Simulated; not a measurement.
# Molecules adsorbed on Si(111):H with two SH

Surface: Si(111) 1x1 surface, 6 top atoms, 3 bilayers, bottom bilayer H-capped and fixed, every top atom capped by H; cell 11.5 x 6.6 Å; two neighbouring H replaced by SH; about 7 Å thick over the host's atoms, 18 atoms held. Computed with PBE-D3(BJ) (plane waves to 420 eV, PAW). Energies are static, against the free molecule and the relaxed surface, one molecule a surface cell, each from one prepared geometry; negative means bound. Cells are small and meshes coarse, so shifts of a tenth of an eV are possible. Spin was allowed only where an open shell was expected (on metallic slabs mostly not); no spin-orbit coupling or Hubbard U.

```tsv
molecule	D3 part (eV)	adsorption energy (eV)
DMZ	-0.35	-0.36
B2H6	-0.25	-0.27
SiH4	-0.21	-0.21
WF6	-0.30	-0.29
TaF5	-0.40	-0.64
MoF6	-0.34	-0.47
SiF4	-0.20	?
```

Problem. Fit the adsorption energy against its dispersion part for the complete rows, predict the missing entry, and say for which of these rows dispersion makes up nearly all of the binding.

Solution. Means: D3 part -0.308, adsorption energy -0.373 eV; sum of products of deviations 0.0497, sum of squared deviations of the D3 part 0.0243; slope 2.05, intercept 0.26 eV, scatter 0.06 eV (root mean square). Prediction: 2.05 x (-0.20) + (0.26) = -0.15 eV; computed: -0.22 eV, a miss of 0.07 eV. The line accounts for 82 % of the variance of the fitted rows, which isn't dispersion's share of the binding. Dispersion makes up nearly all of the binding of DMZ, B2H6, SiH4 and WF6. TaF5 and MoF6 bind clearly more strongly than their D3 parts, TaF5 through a Ta–S bond to the surface, and these two rows make the line steeper than 1.

Here DMZ is dimethylzinc; TaF5 is the monomer.
